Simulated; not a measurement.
InTe monolayer (InTe a predicted or substrate-bound sheet, here free), on its own PBE+D3(BJ) lattice.

```yaml
crystal:
  lattice:
    - [4.31236, 0.00000, 0.00000]
    - [-2.15618, 3.73461, 0.00000]
    - [0.00000, 0.00000, 23.58000]
  atoms:
    - { symbol: Te, position: [0.66667, 0.33333, 0.38123] }
    - { symbol: In, position: [0.33333, 0.66667, 0.44086] }
    - { symbol: In, position: [0.33333, 0.66667, 0.55914] }
    - { symbol: Te, position: [0.66667, 0.33333, 0.61877] }
```

Values marked by level come from PBE+D3(BJ) (plane waves to 420 eV, PAW); PBE+D3(BJ) with spin-orbit coupling (plane waves to 420 eV, PAW). Geometries and values that name no level are of the first. Values not marked SOC have no spin–orbit coupling. Its k-point mesh 9×9×1, Fermi–Dirac width 0.01 eV.

All levels ran on one geometry.

| level | mesh | gap (eV) |
|---|---|---|
| PBE | 9×9×1 | 1.62 |
| PBE+SOC | 9×9×1 | 1.47 |
